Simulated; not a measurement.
# Cohesive energy of WB (model structure, started from the rocksalt type, Fm-3m, No. 225, 2 atoms in the cell) at several levels of theory

No measured value is used here.

```json
[
 {"level (code)": "LDA", "value (eV/atom)": "8.83", "cell (Å³/atom)": "10.72"},
 {"level (code)": "PBEsol", "value (eV/atom)": "8.09", "cell (Å³/atom)": "10.91"},
 {"level (code)": "r²SCAN", "value (eV/atom)": "7.21", "cell (Å³/atom)": "11.03"},
 {"level (code)": "r²SCAN+rVV10", "value (eV/atom)": "7.48", "cell (Å³/atom)": "10.97"}
]
```

Free atoms are spin-polarised, in the lowest state found; at levels without +SOC their spin–orbit coupling is left out.  Density-functional levels without +SOC have no spin–orbit coupling, which shifts binding energies of heavy elements. LDA, PBEsol, r²SCAN, r²SCAN+rVV10: the run has no spin polarisation, so it can have missed a magnetic state. Each level is taken at its own relaxed cell. Cutoffs differ between the levels. The program's density-functional and Hartree–Fock values are scalar-relativistic unless marked +SOC, with PAW data made under PBE.

A model structure was made by putting elements into a prototype or built by hand; it is no filed structure, need not be a known phase, and can be a saddle point held by its symmetry.

The program is a quantum-chemistry and plane-wave code.
